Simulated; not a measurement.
System: SiS₂ (Ibam, No. 72). Method: PBE (PAW).

Numerical settings: plane-wave cutoff 520 eV, 8×8×8 k mesh, Fermi–Dirac smearing 0.01 eV, scalar-relativistic PAW data made under PBE.

Cell (measured lattice):

```xyz
6
Lattice="-2.7820 4.7725 2.7760 2.7820 -4.7725 2.7760 2.7820 4.7725 -2.7760" Properties=species:S:1:pos:R:3 pbc="T T T"
S      1.1618     1.1282     0.0000
S      1.6202     3.6443     2.7760
S      1.6202     5.9007     0.0000
S      1.1618    -1.1282     2.7760
Si     0.0000     0.0000     4.1640
Si     0.0000     0.0000     1.3880
```

### Question
What does this level give for the band gap, smallest direct gap on the k points sampled and direct gap at Γ?

### Answer

- band gap: 2.77 eV (indirect)
- smallest direct gap on the k points sampled: 3.08 eV
- direct gap at Γ: 4.07 eV

Note: cell and atoms aren't relaxed at this level (largest force component 0.21 eV/Å, pressure 2.4 GPa).

Cost on a shared machine: roughly 100 core-seconds.

The program is a first-principles code.
